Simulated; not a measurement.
Band structure of LaB6 (P1, 7 atoms in the cell).

```xyz
7
Lattice="4.1526 0.0000 0.0000 0.0000 4.1526 0.0000 0.0000 0.0000 4.1526" Properties=species:S:1:pos:R:3 pbc="T T T"
La    -0.0080    -0.0087     0.0156
B      3.3219     2.0832     2.0780
B      0.8282     2.0771     2.0556
B      2.0756     3.3046     2.0789
B      2.0973     0.8246     2.0763
B      2.0569     2.0885     3.3298
B      2.0860     2.0885     0.8235
```

Method: PBE (plane waves, PAW).

Settings: kpoints.mp_grid.grid = 6 6 6; hamiltonian.xc = pbe; hamiltonian.pseudopotentials = {kind: paw} (the program's default PAW files); scf.occupations.method = fermi_dirac; scf.occupations.width = 0.0037 Ry; kpoints.band_path.npoints = 8.

The starting cell comes from a database of computed structures (which also holds hypothetical and non-ambient phases and stackings), without a prior relaxation at this level. Its atoms were displaced at random from the sites of space group no. 221.

Levels in eV from the Fermi level, bands 11 to 18:
| point | 11 | 12 | 13 | 14 | 15 | 16 | 17 | 18 |
|---|---|---|---|---|---|---|---|---|
| Γ | -6.94 | -1.91 | -1.88 | -1.84 | 0.15 | 0.18 | 0.21 | 1.49 |
| X | -3.46 | -3.44 | -3.13 | -2.49 | -1.48 | 1.40 | 1.50 | 1.54 |
| M | -4.46 | -4.42 | -2.92 | -2.82 | 0.95 | 0.98 | 1.88 | 1.90 |
| R | -4.71 | -2.50 | -2.42 | -2.31 | 1.41 | 1.69 | 1.69 | 1.69 |

Bands cross the Fermi level along this path, so the cell is metallic at this level.

Keys are those of the program.
